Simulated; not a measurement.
## Defect calculation: Sn on the P site in zinc-blende BP

Computed with PBE, PAW (plane waves to 420 eV). A 2×2×2 supercell of 64 sites was used; the energies come from a 2×2×2 shifted sampling of its zone. Site at the start: the P site. Finite-size correction: monopole term and site-potential alignment. Dielectric constants: PBE linear response of the host. Host gap at this level: 1.25 eV. A cell of this size leaves errors of a few tenths of an eV. Levels are measured in PBE's own, too narrow, gap. Spin–orbit coupling is left out, which matters for these heavy elements. Each state is the lowest found from its start.

Formation energies E_f are given with the Fermi level at the valence-band maximum. Chemical conditions: P-rich (Δμ(P) = 0.00 eV, Δμ(Sn) = -0.19 eV, bounded by SnP3 (R-3m); only phases computed here count, gases as isolated molecules at 0 K). Reference phases: P: black phosphorus, Sn: beta tin.

| charge | moment (μB) | largest move off a lattice site (Å) | image correction with alignment (eV) | E_f, P-rich (eV) | above the lowest spin state (eV) |
|---|---|---|---|---|---|
| +1* | 2.0 | 0.24 | – | – | 0.00 |
| +1* | not spin-polarised | 0.27 | – | – | 0.02 |
| 0 | 1.0 | 0.24 | 0.00 | 4.10 | 0.00 |
| −1 | not spin-polarised | 0.21 | -0.03 | 4.28 | 0.00 |

* At this level the carrier isn't localised at the defect: at charge +1 holes occupy the valence band. Such a state is shallow or no state of the defect, and this cell gives it no level.

Transition levels above the valence-band maximum: ε(0/−1) = 0.19 eV. On the lower envelope of the bound states, inside the gap: (0/−1) at 0.19 eV.
